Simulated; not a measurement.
## PbSe under a change: 1 layer

The reference is PbSe in the rock salt structure (space group Fm-3m, No. 225; a = 6.102 Å). Axes of the layer's cell: z lies along a cube axis, x and y along face diagonals of the cube.

Perturbation: a free-standing slab of 1 layer (2 atoms, 2 a layer) is cut normal to the z axis, with 15 Å of vacuum and the in-plane cell held at bulk; forces were under the threshold from the start, so the atoms kept their bulk positions.

Calculations: PBEsol, without spin-orbit coupling. k-mesh 8×8×1 (Γ-centred); smearing 0.05 eV (Fermi–Dirac), for the changed cell.

- Layer's space group (with vacuum) = P4/mmm (No. 123)
- Shortest interatomic distance = 3.051 Å (base 3.051 Å)
- Band gap = 0.44 eV (base 0.17 eV)
- Gap character = direct at X

Final structure:

```xyz
2
Lattice="4.3145 0.0000 0.0000 0.0000 4.3145 0.0000 0.0000 0.0000 15.0000" Properties=species:S:1:pos:R:3 pbc="T T T"
Se     1.0786    -1.0786     7.5000
Pb     3.2359     1.0786     7.5000
```

With Pb present, leaving out spin-orbit coupling can change the band edges. Stability against distortions was not tested. The zero or small gap of PbSe can change with the level of theory. k-point labels follow each cell's own Brillouin zone.
